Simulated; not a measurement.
Share of the 300 K lattice thermal conductivity of Ca2Si (Fm-3m) carried by phonons below a frequency (relaxation-time populations, DFT at the LDA level; third-order constants from a 81-atom supercell out to 6.5 Å, harmonic mesh 3×3×3, k mesh 6×6×6, scattering mesh 13×13×13; their sum is 7.6 W/(m K)). These are populations in the relaxation-time approximation with three-phonon and isotope scattering only; the full solution with coherences gives 7.8 W/(m K) at 300 K. The cell is a database entry relaxed within its symmetry; it need not be the phase found at ambient conditions. Unless called populations, κ holds the coherence term between modes besides the Boltzmann populations.

```csv
ν (THz),share (%)
0.7,7
1.3,16
1.9,31
2.5,47
3.1,63
3.7,75
4.3,81
4.9,88
5.5,94
6.1,97
6.7,98
7.3,99
7.9,100
8.5,100
```

Question: Below which frequency is half of the heat carried, and what fraction of the spectrum's width is that?

Answer: About 2.7 THz, which is 32 % of the highest frequency, 8.6 THz.

The PAW data sets were generated under PBE and serve the other functionals too.
